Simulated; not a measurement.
A computed series for Sb2Te3: thickness series

Consider Sb2Te3 in the Bi2Te3 type structure (space group R-3m, No. 166; a = 4.286 Å, c = 30.930 Å (hexagonal axes)).

Free-standing slabs (5 atom(s) a layer) normal to the stacking axis with 15 Å of vacuum; in-plane cell relaxed.

Method: plane-wave PAW DFT at the r2SCAN+rVV10 level (unnamed code 500 eV), spin-orbit coupling left out.

```csv
variant,band gap,shortest interatomic distance,gap character,in-plane lattice parameter a,thickness between the outermost nuclei
base,0.27 eV,5.670 bohr,–,8.099 bohr,–
1 layer,0.93 eV,5.650 bohr,…,8.056 bohr,7.38 Å
3 layers,0.46 eV,5.654 bohr,direct at Γ,8.085 bohr,27.99 Å
4 layers,…,5.654 bohr,direct at Γ,8.089 bohr,38.29 Å
```

**Question.** What belongs in the blanks?

**Answer.** 
- 1 layer, gap character: indirect, K–Γ (85 % along) → Γ
- 4 layers, band gap: 0.40 eV

Spin-orbit coupling, missing from the scalar runs, can matter with Sb and Te. No phonon test of stability was made. The zero or small gap of Sb2Te3 can change with the level of theory. k-point labels follow each cell's own Brillouin zone.
